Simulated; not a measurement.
## fcc Al (0 0 1) on Ge0.875Sn0.125, ordered (0 0 1) (film strained to the substrate, started from cuts of the bulks and a machine-learned relaxation)

A periodic stack without vacuum, fcc Al (0 0 1) on Ge0.875Sn0.125, ordered (0 0 1) (film strained to the substrate, started from cuts of the bulks and a machine-learned relaxation): substrate slab Sn3Ge19, film Al24, surface cells [[0, 1], [-1, 0]] and [[2, 0], [2, 2]], film strained by +2.9 and +2.9 %, outermost planes Ge/Ge and Al/Al as cut, which need not be the usual terminations and can put a slab off its formula.

The start was prepared with a machine-learned potential, and the result is one local minimum, with the in-plane cell held and forces under 0.04 eV/Å; the film can end far from its bulk form.

The numbers are results of PBE (plane waves to 420 eV, PAW), not measurements. Scalar-relativistic, without spin–orbit coupling; the runs are not spin-polarised. Its k-point mesh 5×5×1, Fermi–Dirac width 0.05 eV.

interface area: 34.6 Å²
period: 28.42 Å
gaps between the outermost planes at the two interfaces: 1.68 and 1.67 Å
Al–Ge contacts across the interfaces within 1.22 times the sum of covalent radii: 16, mean 2.73 Å

```
CELL_PARAMETERS angstrom
      5.88256     0.00004    -0.00529
      0.00004     5.88256    -0.00529
      1.44076     1.44076    28.42029
ATOMIC_POSITIONS crystal
  Sn 0.39205 0.89205 0.08248
  Ge 0.89163 0.39163 0.08493
  Ge 0.63599 0.61995 0.13763
  Ge 0.11995 0.13599 0.13763
  Ge 0.14184 0.64184 0.02456
  Ge 0.67002 0.17002 0.02465
  Sn 0.34136 0.84136 0.29120
  Ge 0.84124 0.34124 0.29140
  Ge 0.58812 0.57013 0.34459
  Ge 0.07013 0.08812 0.34459
  Ge 0.86592 0.86570 0.18789
  Ge 0.36570 0.36592 0.18789
  Ge 0.09451 0.59451 0.23780
  Ge 0.61360 0.11360 0.23772
  Sn 0.29116 0.79116 0.49993
  Ge 0.79172 0.29172 0.49774
  Ge 0.54144 0.51419 0.55782
  Ge 0.01419 0.04144 0.55782
  Ge 0.81725 0.81714 0.39465
  Ge 0.31714 0.31725 0.39465
  Ge 0.04634 0.54634 0.44470
  Ge 0.56248 0.06248 0.44467
  Al 0.99006 0.49006 0.68713
  Al 0.48866 0.49075 0.69005
  Al 0.99075 0.98866 0.69005
  Al 0.48820 0.98820 0.68737
  Al 0.76152 0.76117 0.61692
  Al 0.25751 0.75751 0.62144
  Al 0.75521 0.25521 0.62371
  Al 0.26117 0.26152 0.61692
  Al 0.95504 0.45504 0.82495
  Al 0.45555 0.45473 0.82497
  Al 0.95473 0.95555 0.82497
  Al 0.45588 0.95588 0.82473
  Al 0.72285 0.72249 0.75759
  Al 0.22148 0.72148 0.75733
  Al 0.72258 0.22258 0.75699
  Al 0.22249 0.22285 0.75759
  Al 0.92151 0.42151 0.95858
  Al 0.41937 0.41944 0.96578
  Al 0.91944 0.91937 0.96578
  Al 0.42085 0.92085 0.96123
  Al 0.68666 0.68884 0.89512
  Al 0.18998 0.68998 0.89192
  Al 0.68708 0.18708 0.89210
  Al 0.18884 0.18666 0.89512
```
